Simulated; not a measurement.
MgO: energy against volume

MgO (rock salt, Fm-3m, 9.290 Å³/atom at rest, cube axes along x, y and z) under an equal strain ε along all three axes. r2SCAN in a plane-wave DFT program (PAW, default set), 500 eV, 13×13×13 Γ-centred mesh, Fermi-Dirac smearing 0.05 eV; ions are relaxed within the symmetry of each cell.

Here V stands for volume and E for E less E0.

```csv
volume (Å³/atom),E less E0 (meV/atom),pressure (GPa)
8.744,18.54,11.44
8.879,10.26,8.30
9.014,4.49,5.35
9.152,1.10,2.59
9.290,0.00,0.00
9.430,1.07,-2.42
9.572,4.21,-4.68
9.715,9.34,-6.80
9.859,16.36,-8.77
10.152,?,?
```

Problem. Using the third-order Birch-Murnaghan form, a cubic in V^(-2/3), estimate the missing E at V = 10.152 from the other rows, showing the fit.

Solution. With u = V^(-2/3) - 0.226, the rows have u = 0.009610, 0.007215, 0.004881, 0.002554, 0.000285, -0.001960, -0.004181, -0.006363, -0.008507. Least squares gives E = 0.014 - 117.12·u + 212421·u² + 43792·u³. Residuals (row less fit): -0.005, 0.017, -0.018, -0.001, 0.002, 0.011, -0.004, -0.008, 0.004; standard error 0.013 (degrees of freedom: 5). Its minimum lies at u = 0.000276, so V0 = (0.226276)^(-3/2) = 9.291. There d²E/du² = 424900 and d³E/du³ = 262800, so B0 = (4/9) × 9.291^(-7/3) × 424900 × 0.160218 = 167 GPa (the last factor turns the table's units into GPa). At the withheld row, u = -0.012712, so E = 0.014 - 117.12 × (-0.012712) + 212421 × (-0.012712)² + 43792 × (-0.012712)³ = 35.739 meV/atom. The calculation gives 35.74 meV/atom, which the fit meets to the printed digits. The row lies outside the fitted rows, so this is an extrapolation. From the scatter of the fitted rows alone, a prediction at this place has a standard error of 0.053 meV/atom, so the miss is 0.0 times that.

Other structures, which can take over under pressure, weren't tried. Rows are the converged runs of the series near zero and its far end; series whose fitted rows scatter by over a few per cent of the range, as at a crossing or softening among them, aren't shown in this form.
